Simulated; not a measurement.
## Several settings converged on LuAu₄ (I4, 5 atoms in the cell)

```yaml
crystal:
  lattice:
    - [-3.33299, 3.33299, 2.06013]
    - [3.33299, -3.33299, 2.06013]
    - [3.33299, 3.33299, -2.06013]
  atoms:
    - { symbol: Lu, position: [0.01213, 0.01213, 0.00000] }
    - { symbol: Au, position: [0.20015, 0.39883, 0.59898] }
    - { symbol: Au, position: [0.79985, 0.60117, 0.40102] }
    - { symbol: Au, position: [0.39883, 0.79985, 0.19868] }
    - { symbol: Au, position: [0.60117, 0.20015, 0.80132] }
```

Base method: LDA (PW92), default PAW files made with PBE (plane waves).

Base settings: basis.ecutwfc = 30.9 Ry; kpoints.mp_grid.grid = 7 7 7; hamiltonian.xc = lda; hamiltonian.pseudopotentials = {kind: paw} (the program's default PAW files); scf.occupations.method = fermi_dirac; scf.occupations.width = 0.0073 Ry.

The count of work is k-points × plane waves × bands × iterations; it is no time. Core times come from one kind of shared machine, to one figure; runs under 30 s give none.

**Shifted k-point meshes**

In this ladder: kpoints.mp_grid.shift = 0.5 0.5 0.5.

Only quantities that move along the ladder and can be compared are tabulated.

| kpoints.mp_grid.grid | free energy less the last step's (meV/atom) | pressure (GPa) | largest difference of a force vector from the last step's (eV/Å) | count of work / last | core time / last (rough) |
|---|---|---|---|---|---|
| 2 2 2 | -209.94 | -7.13 | 0.258 | 0.0080 | – |
| 4 4 4 | -17.20 | -6.33 | 0.105 | 0.032 | – |
| 6 6 6 | 5.03 | -6.37 | 0.009 | 0.093 | – |
| 8 8 8 | -1.06 | -6.41 | 0.003 | 0.20 | 0.2 |
| 10 10 10 | -0.57 | -6.44 | 0.005 | 0.38 | 0.4 |
| 14 14 14 | 0.00 | -6.43 | 0.000 | 1.0 | 1 |

Coarsest kpoints.mp_grid.grid that holds the pressure within 0.05 GPa of the last step, with all finer ones: 8 8 8, at 0.20 of the last step's count of work and about 0.2 of the last step's time; the step before is off by 0.06 GPa.

State of the free energy at the end of the ladder: still drifting one way, by 1.1 meV/atom over the last two steps, so the last step is no safe reference.

Coarsest kpoints.mp_grid.grid that holds the forces within 0.02 eV/Å of the last step, with all finer ones: 6 6 6, at 0.093 of the last step's count of work; the step before is off by 0.10 eV/Å.

**The k-point mesh at a smearing width of 0.05 eV**

In this ladder: scf.occupations.width = 0.0037 Ry.

The second cell is the first with its lattice scaled by 0.98.

Only quantities that move along the ladder and can be compared are tabulated.

```csv
kpoints.mp_grid.grid,free energy less the last step's (meV/atom),energy of the compressed cell less the first (meV/atom),pressure (GPa),largest difference of a force vector from the last step's (eV/Å),count of work / last
3 3 3,54.15,-11.14,-5.83,0.124,0.025
5 5 5,-1.22,-16.59,-6.70,0.025,0.087
7 7 7,0.51,-14.63,-6.45,0.014,0.21
10 10 10,-1.27,-14.59,-6.45,0.002,0.60
12 12 12,0.00,-14.81,-6.47,0.000,1.0
```

Coarsest kpoints.mp_grid.grid that holds the free energy within 5 meV/atom of the last step, with all finer ones: 5 5 5, at 0.087 of the last step's count of work; the step before is off by 54 meV/atom.

Coarsest kpoints.mp_grid.grid that holds the pressure within 0.05 GPa of the last step, with all finer ones: 7 7 7, at 0.21 of the last step's count of work; the step before is off by 0.24 GPa.

Coarsest kpoints.mp_grid.grid that holds the forces within 0.005 eV/Å of the last step, with all finer ones: 10 10 10; the step before is off by 0.014 eV/Å.

**The mesh under tetrahedron occupations**

In this ladder: scf.occupations.method = tetrahedron; scf.occupations.width = default.

Only quantities that move along the ladder and can be compared are tabulated.

```csv
kpoints.mp_grid.grid,free energy less the last step's (meV/atom),pressure (GPa),largest difference of a force vector from the last step's (eV/Å),count of work / last,core time / last (rough)
4 4 4,-3.29,-6.56,0.026,0.018,–
5 5 5,0.70,-6.61,0.039,0.027,–
6 6 6,4.64,-6.62,0.013,0.046,–
9 9 9,0.30,-6.54,0.004,0.13,0.1
14 14 14,-0.16,-6.51,0.001,0.48,0.5
18 18 18,0.00,-6.50,0.000,1.0,1
```

Coarsest kpoints.mp_grid.grid that holds the free energy within 1 meV/atom of the last step, with all finer ones: 9 9 9, at 0.13 of the last step's count of work and about 0.1 of the last step's time; the step before is off by 4.6 meV/atom.

Coarsest kpoints.mp_grid.grid that holds the forces within 0.02 eV/Å of the last step, with all finer ones: 6 6 6, at 0.046 of the last step's count of work; the step before is off by 0.039 eV/Å.

Coarsest kpoints.mp_grid.grid that holds the pressure within 0.1 GPa of the last step, with all finer ones: 9 9 9, at 0.13 of the last step's count of work and about 0.1 of the last step's time; the step before is off by 0.12 GPa.

On the base run: the starting cell comes from a database of computed structures (which also holds hypothetical and non-ambient phases and stackings), without a prior relaxation at this level. Its lattice was rescaled by up to half a per cent. One atom was moved a little off its site on purpose. In the base run, with a pressure of about -6 GPa the cell is away from its equilibrium volume at this level. The program's pressure includes its estimate of the finite-basis (Pulay) stress.

Keys are those of the program.
